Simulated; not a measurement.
For LaBr₃ (P6₃/m, No. 176), PBE-D3(BJ) (plane waves, PAW) gives:

* **lattice constant a**: 7.937 Å
* **lattice parameter c**: 4.492 Å

Q: What does r²SCAN-D4 (PAW) give for the same quantities?

A: 
- lattice constant a: 7.998 Å (grows by 0.8 %)
- lattice parameter c: 4.521 Å (goes up by 0.6 %)

Changes are worked out from the printed values.

Unless a cell is named, each level is at its own relaxed cell (PBE-D3(BJ) 30.63, r²SCAN-D4 31.30 Å³/atom).

The program's density-functional and Hartree–Fock values are scalar-relativistic unless marked +SOC, with PAW data made under PBE.
